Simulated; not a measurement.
We consider MgB₄ (Pnma, No. 62), described by B3LYP (VWN-RPA form) (PAW).

Run with plane-wave cutoff 460 eV, 6×4×4 k mesh (along the axes of the cell as run), Fermi–Dirac smearing 0.01 eV, scalar-relativistic PAW data made under PBE.

Cell (measured lattice):

```cif
data_B16Mg4
_chemical_formula_sum 'Mg4 B16'
_space_group_name_H-M_alt 'Pnma'
_space_group_IT_number 62
_space_group_name_Hall '-P 2ac 2n'
_cell_length_a 5.46400
_cell_length_b 4.42800
_cell_length_c 7.47200
_cell_angle_alpha 90.000
_cell_angle_beta 90.000
_cell_angle_gamma 90.000
loop_
_atom_site_label
_atom_site_type_symbol
_atom_site_symmetry_multiplicity
_atom_site_Wyckoff_symbol
_atom_site_fract_x
_atom_site_fract_y
_atom_site_fract_z
_atom_site_occupancy
Mg1 Mg 4 c 0.05131 0.25000 0.36362 1
B1 B 4 c 0.22451 0.25000 0.65626 1
B2 B 4 c 0.05801 0.25000 0.85340 1
B3 B 8 d 0.13079 0.05790 0.06543 1
```

### Question
Estimate the band gap and smallest direct gap on the k points sampled that the calculation returns.

### Answer

* **band gap**: 1.07 eV (indirect)
* **smallest direct gap on the k points sampled**: 1.59 eV

Note: cell and atoms aren't relaxed at this level (largest force component 0.29 eV/Å, pressure -2.8 GPa).

Cost on a shared machine: about 15 core-minutes (a rough figure).
